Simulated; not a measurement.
A periodic model of molten Sn$_{24}$Te$_{24}$: The frame is taken from the liquid, at a set temperature of 1150 K (mean kinetic temperature of the stretch 1144 K), run with the CHGNet potential and a short-range wall. The volume is set by the preparation, not predicted. It is a model cell: composition and starting density were chosen by hand, and all elements were melted together. Levels lie close to the Fermi energy in this frame, and no moments were tried. The stretch lasted under a few ps.

```
SnTe
1.0
   11.50791     0.00000     0.00000
    0.00000    11.50791     0.00000
    0.00000     0.00000    11.50791
Sn Te
24 24
Direct
  0.87625   0.86732   0.90910
  0.97927   0.30577   0.81412
  0.18807   0.26717   0.08073
  0.64650   0.04773   0.84835
  0.24551   0.36558   0.84457
  0.90100   0.53171   0.58252
  0.30621   0.14563   0.36832
  0.73022   0.51231   0.82742
  0.72912   0.46299   0.20109
  0.30722   0.61865   0.77284
  0.76420   0.71940   0.68856
  0.70941   0.74398   0.09008
  0.10506   0.91892   0.61857
  0.19670   0.60946   0.22999
  0.90960   0.20862   0.45207
  0.73685   0.26025   0.63970
  0.49819   0.16138   0.20902
  0.48539   0.03723   0.67654
  0.32287   0.43515   0.30645
  0.28268   0.10365   0.93373
  0.45435   0.78287   0.19874
  0.83569   0.14084   0.14190
  0.72271   0.87562   0.39383
  0.65034   0.22010   0.40379
  0.99618   0.90365   0.41419
  0.13926   0.17343   0.59940
  0.54670   0.53697   0.01974
  0.21407   0.86666   0.13838
  0.82303   0.96870   0.63835
  0.98563   0.77534   0.14324
  0.60770   0.64872   0.40548
  0.32611   0.89613   0.78913
  0.31326   0.65915   0.44497
  0.53394   0.53554   0.67525
  0.68047   0.27949   0.04026
  0.96793   0.36299   0.25702
  0.46127   0.34911   0.50667
  0.47849   0.96651   0.43474
  0.14593   0.47508   0.59998
  0.63503   0.96874   0.12061
  0.00123   0.07564   0.91305
  0.21704   0.50930   0.01364
  0.57030   0.79004   0.81291
  0.47428   0.23629   0.84419
  0.91100   0.48993   0.99738
  0.08249   0.10277   0.22873
  0.04494   0.70398   0.75564
  0.85107   0.65036   0.38224
```

Method: PBE-D3(BJ), scalar-relativistic without spin-orbit coupling, PAW (unnamed code default set, large-core Te) (plane waves to 420 eV). Sampling: one k-point at (1/4, 1/4, 1/4); Fermi-Dirac width 0.1 eV; no spin polarisation. One k-point is coarse where levels lie close to the Fermi energy, as here: forces can move by some tenths of an eV/Å on a denser mesh.

Task: What static pressure (without the ions' kinetic part) does the frame have on this sampling and cutoff?

Result: 2.82 GPa

Task: Which atoms bear the largest forces, and how large is the r.m.s. force component?

Result: Sn5 (3.30 eV/Å along [-0.01, -0.53, -0.85]), Sn14 (3.02 eV/Å along [-0.63, 0.77, 0.05]), Sn19 (2.47 eV/Å along [0.52, -0.81, 0.27]), Sn4 (2.21 eV/Å along [0.89, -0.23, 0.38]), Te42 (2.15 eV/Å along [0.09, 0.98, 0.17]), Sn22 (1.95 eV/Å along [0.72, -0.53, 0.45]), Sn12 (1.71 eV/Å along [0.31, -0.94, -0.13]), Sn6 (1.65 eV/Å along [0.14, -0.79, 0.60]). The r.m.s. component is 0.76 eV/Å.
